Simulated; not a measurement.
Defect migration in orthorhombic SrSnO3: interstitial Li, charge state +1. The step: a direct jump of one Li atom; the atom moves 1.28 Å along (0.00, 0.16, 0.00) of the unit cell; the moving atom starts with neighbours O at 1.82, O at 1.83, O at 1.84 Å and ends with O at 1.82, O at 1.83, O at 1.84 Å. DFT values are from the program (plane-wave PAW, 420 eV unless said) in a cell of 80 host sites, spin-restricted, static, with no finite-size correction. The charge state is imposed; whether it is stable for some Fermi level was not computed. Sites that were not tried may lie lower. For the PBE band: the check of the saddle point's order was inconclusive, and it lies on a symmetry element of the cell, where a band can be held.

```
Level                                                                    Forward barrier (eV)  Cost of the band or of the saddle's single point
-----------------------------------------------------------------------  --------------------  ------------------------------------------------
CHGNet universal potential (has no charge state), its own band                           0.06                                                 -
PBE, one k-point at (0.250, 0.250, 0.250), band relaxed                                  0.13                      very roughly 50 core-minutes
PBE, a 2×2×2 k-point mesh shifted by half a step, same geometries                        0.13                            roughly 3 core-minutes
r2SCAN at 500 eV, one k-point at (0.250, 0.250, 0.250), same geometries                     …                          roughly 100 core-seconds
```

Q: Fill in the missing entries.

A: 
- r2SCAN at 500 eV, one k-point at (0.250, 0.250, 0.250), same geometries, Forward barrier (eV): 0.04

The program is a code for electronic structure.
